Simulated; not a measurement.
Fluorite HgF2, treated with r²SCAN+SOC (PAW).

Settings: plane-wave cutoff 560 eV, 10×10×10 k mesh, Fermi–Dirac smearing 0.01 eV, PAW data made under PBE.

Cell (measured lattice):

```cif
data_F2Hg
_chemical_formula_sum 'Hg1 F2'
_space_group_name_H-M_alt 'P 1'
_space_group_IT_number 1
_cell_length_a 3.91737
_cell_length_b 3.91737
_cell_length_c 3.91737
_cell_angle_alpha 60.000
_cell_angle_beta 60.000
_cell_angle_gamma 60.000
loop_
_space_group_symop_operation_xyz
  'x, y, z'
loop_
_atom_site_label
_atom_site_type_symbol
_atom_site_fract_x
_atom_site_fract_y
_atom_site_fract_z
_atom_site_occupancy
Hg1 Hg 0.00000 0.00000 0.00000 1
F1 F 0.25000 0.25000 0.25000 1
F2 F 0.75000 0.75000 0.75000 1
```

Q: Estimate the band gap that the calculation returns.

A: 
band gap: 1.07 eV (direct)

Note: cell and atoms aren't relaxed at this level (pressure 0.2 GPa).

Computing time: about 70 core-seconds (a rough figure).
